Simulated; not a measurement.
A 96-atom cell of Ca on the Ga site in wurtzite GaN, charge −1, off equilibrium (a step of a relaxation). These are PBE, PAW (plane waves to 420 eV) values and carry that method's errors. 2×2×2 shifted k-points, no spin polarisation. The relaxation began from host sites, with small random moves. Other starts of this defect can end lower.

```
96
Lattice="9.655 0.000 0.000 0.000 11.149 0.000 0.000 0.000 10.486" Properties=species:S:1:pos:R:3 pbc="T T T"
Ca     0.001     1.868     5.253
Ga    -0.002     3.751     2.579
Ga     1.633     0.893     2.590
Ga     1.597     4.706     5.253
N     -0.007     1.853     1.985
N      0.005     3.909     4.549
N      1.727     0.821     4.539
N      1.623     4.659     1.965
Ga    -0.003     1.851    10.472
Ga     0.003     3.730     7.923
Ga     1.606     0.948     7.881
Ga     1.622     4.657    10.490
N      0.004     1.886     7.360
N     -0.003     3.741     9.870
N      1.619     0.922     9.866
N      1.599     4.655     7.205
Ga    -0.001     7.444     5.243
Ga     0.001     9.295     2.615
Ga     1.610     6.506     2.625
Ga     1.632    10.189     5.265
N      0.004     7.431     1.970
N     -0.015     9.287     4.604
N      1.624     6.537     4.600
N      1.610    10.210     1.954
Ga     0.001     7.437    10.488
Ga    -0.011     9.305     7.842
Ga     1.610     6.524     7.866
Ga     1.603    10.206    10.471
N      0.002     7.440     7.219
N      0.000     9.287     9.820
N      1.613     6.517     9.839
N      1.601    10.198     7.190
Ga     3.247     1.871     5.240
Ga     3.212     3.706     2.645
Ga     4.826     0.926     2.625
Ga     4.853     4.636     5.244
N      3.225     1.865     1.966
N      3.201     3.712     4.606
N      4.818     0.922     4.591
N      4.818     4.639     1.986
Ga     3.226     1.866    10.486
Ga     3.217     3.726     7.866
Ga     4.818     0.925     7.861
Ga     4.823     4.643    10.497
N      3.233     1.843     7.217
N      3.223     3.717     9.837
N      4.829     0.925     9.834
N      4.830     4.635     7.223
Ga     3.240     7.427     5.248
Ga     3.222     9.288     2.618
Ga     4.832     6.502     2.625
Ga     4.823    10.216     5.239
N      3.220     7.437     1.977
N      3.243     9.260     4.592
N      4.836     6.483     4.596
N      4.821    10.220     1.968
Ga     3.223     7.436    10.486
Ga     3.222     9.292     7.859
Ga     4.829     6.501     7.870
Ga     4.823    10.221    10.477
N      3.229     7.428     7.223
N      3.226     9.290     9.829
N      4.826     6.501     9.846
N      4.829    10.221     7.210
Ga     6.417     1.867     5.248
Ga     6.433     3.713     2.627
Ga     8.041     0.936     2.596
Ga     8.059     4.680     5.265
N      6.427     1.860     1.970
N      6.423     3.707     4.620
N      7.938     0.827     4.544
N      8.036     4.652     1.973
Ga     6.427     1.861    10.482
Ga     6.436     3.718     7.868
Ga     8.013     0.945     7.906
Ga     8.031     4.657    10.497
N      6.453     1.852     7.235
N      6.436     3.722     9.840
N      8.035     0.921     9.854
N      8.042     4.659     7.221
Ga     6.422     7.428     5.249
Ga     6.432     9.287     2.618
Ga     8.050     6.516     2.627
Ga     8.026    10.206     5.204
N      6.427     7.431     1.972
N      6.402     9.268     4.585
N      8.031     6.543     4.595
N      8.042    10.187     1.951
Ga     6.434     7.433    10.480
Ga     6.437     9.288     7.858
Ga     8.047     6.509     7.866
Ga     8.040    10.205    10.472
N      6.428     7.427     7.230
N      6.430     9.287     9.827
N      8.043     6.509     9.841
N      8.048    10.202     7.202
```

### Question
Which atoms (counted from 1) feel the largest forces, and how much energy is released by the end of this relaxation?

### Answer

| atom | Fx | Fy | Fz | size (eV/Å) |
|---|---|---|---|---|
| N13 | -0.26 | -0.26 | 2.09 | 2.12 |
| N71 | -1.63 | -0.07 | -0.68 | 1.77 |
| N7 | 1.45 | -0.39 | -0.45 | 1.57 |
| N6 | -0.15 | 1.04 | -0.83 | 1.34 |
| Ga33 | -0.70 | -0.82 | -0.36 | 1.14 |
Relaxation lowers the energy by 0.58 eV.
